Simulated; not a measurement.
Polymorphs of CdS, PBEsol with spin-orbit coupling, rigid bands run with an electronic-structure code; geometry: cell and atoms relaxed with PBEsol.
- P6_3mc, primitive cell of 4: a = 4.1243 Å, b = 4.1243 Å, c = 6.7092 Å, α = 90.00°, β = 90.00°, γ = 120.00°
- F-43m, primitive cell of 2: a = b = c = 4.118 Å, α = β = γ = 60.00°

```json
[
 {"Space group": "P6_3mc", "volume per atom (Å³)": "24.7", "band gap": "(withheld)", "electron conductivity mass": "0.133 mₑ", "hole conductivity mass": "1.26 mₑ", "Seebeck coefficient, n-type 1e19 cm⁻³": "-82 μV/K"},
 {"Space group": "F-43m", "volume per atom (Å³)": "24.7", "band gap": "1.00 eV", "electron conductivity mass": "0.127 mₑ", "hole conductivity mass": "0.93 mₑ", "Seebeck coefficient, n-type 1e19 cm⁻³": "-79 μV/K"}
]
```

Some entries are withheld; supply them.


- P6_3mc, band gap: 1.08 eV

Masses are for dilute carriers at 300 K, harmonic means over directions unless an axis is named. Seebeck coefficients are for the stated density at 300 K, with one relaxation time for all states and whether or not that doping can be reached.

CdS (F-43m) is not the form stable at room temperature and pressure; it is a metastable, high-pressure, high- or low-temperature or hypothetical form.
